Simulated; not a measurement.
**How far PBE and r2SCAN part for CdO, Cd → Mn**

Start from CdO in the rock salt structure (space group Fm-3m, No. 225; a = 4.768 Å).

(Cell as relaxed with PBE.)

Levels (PAW, earlier PAW set): PBE (420 eV, no spin-orbit coupling); r2SCAN (500 eV, spin-orbit coupling left out).

Each level relaxes its own structure.

```
base                      PBE    r2SCAN
-------------------  --------  --------
volume per atom      13.55 Å³  13.05 Å³
lattice parameter a   4.768 Å   4.708 Å
```

Perturbation: every Cd is replaced by Mn, then cell and atoms are relaxed.

```tsv
quantity	PBE	r2SCAN
largest site moment	4.04 μB	?
lattice parameter a	4.443 Å	?
```

**Question.** Given the PBE results, estimate those of r2SCAN.

**Answer.** 
- largest site moment, r2SCAN: 4.27 μB
- lattice parameter a, r2SCAN: 4.451 Å

PBE's largest site moment lies 0.23 μB below r2SCAN's; PBE's lattice parameter a lies 0.0085 Å below r2SCAN's (0.2 %). Neither level is exact; r2SCAN is the comparison here, not a measurement.

No phonon test of stability was made. No Hubbard U is applied and the magnetic state is the run's own (MnO ferromagnetic); small cells can't hold the antiferromagnetic order that many such compounds have, so gaps and moments can be off. Spin-polarised in the final run: PBE MnO and r2SCAN MnO; the other runs are not. In its common phase, real MnO is an antiferromagnetic insulator at low temperature.
